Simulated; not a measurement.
**Worked sum: formation energy of KScSi16 (P-43m) from the elements**

Subject: the formation energy of KScSi16 (P-43m) from the elements. Reaction: Sc (hcp) + K (bcc) + 16 Si (diamond) → KScSi16 (P-43m). The sign is products less reactants. The value is per atom of the solid.

KScSi16 (P-43m), 18 atoms in the cell; this is a structure built by hand that this text hasn't matched to a measured one. Conventional cell: a = 8.3601 Å, b = 8.3601 Å, c = 8.3601 Å, α = 90.00°, β = 90.00°, γ = 90.00°.

Setting: static, neutral cells (PAW) whose structures rest at the PBE+D3(BJ) level. The program runs with its default PAW set. Other levels take these structures. The lattices are those relaxed with PBE+D3(BJ), so at other levels the solids can be strained. Larger cells are relaxed on a coarser mesh till forces fall under 0.03 eV/Å, which some starts already meet.

Total energies of the cells in eV, at zero smearing width. They compare only within one column; the weights balance every element.

```csv
cell,atoms,weight,r2SCAN+D4
KScSi16 (P-43m),18,+2,-13899.85335
Sc (hcp),2,−1,-4281.30093
K (bcc),1,−2,-1542.47907
Si (diamond),2,−16,-1278.37031
```

r2SCAN+D4: 2 × (-13899.85335) − (-4281.30093) − 2 × (-1542.47907) − 16 × (-1278.37031) = 20.477 eV; dividing by 36 atoms gives 0.57 eV/atom.

What follows from the r2SCAN+D4 value: A formula unit of KScSi16 has 18 atoms, so it forms with 0.5688 × 18 = 10.238 eV, or 987.8 kJ/mol at 96.485 kJ/mol per eV.
